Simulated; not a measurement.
The reference is KNbO₃ in the cubic perovskite structure (space group Pm-3m, No. 221; a = 3.986 Å).

Levels (PAW): PBEsol (420 eV, no spin-orbit coupling); PBEsol+SOC (420 eV, spin-orbit coupling included).

The geometry is relaxed with PBEsol.

```
Quantity                             Result
--------------------------  ---------------
PBEsol band gap                     1.53 eV
PBEsol gap character        indirect, R → Γ
PBEsol smallest direct gap          2.18 eV
```

What does PBEsol+SOC give at this geometry for the band gap, gap character and smallest direct gap?

The band gap falls by 0.04 eV to 1.49 eV; the gap character is still indirect, R → Γ; the smallest direct gap decreases by 0.07 eV (2.18 eV → 2.11 eV).

Single points use the geometry relaxed with PBEsol. The spin-orbit shifts are approximate. Stability against distortions was not tested. Many cubic perovskites are stable only at high temperature; tilts and polar distortions were not tested. This is not the structure that KNbO3 has at room temperature and ambient pressure.
